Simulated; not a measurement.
## What B → Pb does to BC5

Consider BC5 (space group I-4m2, No. 119; a = 2.513 Å, c = 11.411 Å; a cell from a computed database, its experimental status unchecked).

One thing is altered: every B is replaced by Pb, then cell and atoms are relaxed.

Calculations: PBE/PAW, no SOC. Γ-centred 20×20×20 mesh, Fermi–Dirac width 0.05 eV.

```yaml
volume_per_atom: 9.82 Å³ (base 6.01 Å³)
density: 7.53 g/cm³ (base 3.27 g/cm³)
lattice_parameter_a: 2.660 Å (base 2.513 Å)
c/a ratio: 6.258 (base 4.540)
space_group: I-4m2 (No. 119) (base I-4m2 (No. 119))
band_gap: zero (base zero)
```

Final structure:

```yaml
crystal:
  lattice:
    - [-1.33025, 1.33025, 8.32446]
    - [1.33025, -1.33025, 8.32446]
    - [1.33025, 1.33025, -8.32446]
  atoms:
    - { symbol: Pb, position: [0.75000, 0.25000, 0.50000] }
    - { symbol: C, position: [0.89818, 0.89818, 0.00000] }
    - { symbol: C, position: [0.10182, 0.10182, 0.00000] }
    - { symbol: C, position: [0.50000, 0.50000, 0.00000] }
    - { symbol: C, position: [0.44528, 0.94528, 0.50000] }
    - { symbol: C, position: [0.05472, 0.55472, 0.50000] }
```

No phonon test of stability was made. As relaxed here, PbC5 is a hypothetical phase, not in the database extracts checked. The final runs are not spin-polarised. An odd electron count without spin: BC5. PbC5 changed shape or symmetry markedly on relaxing and may have left the parent's structure type.
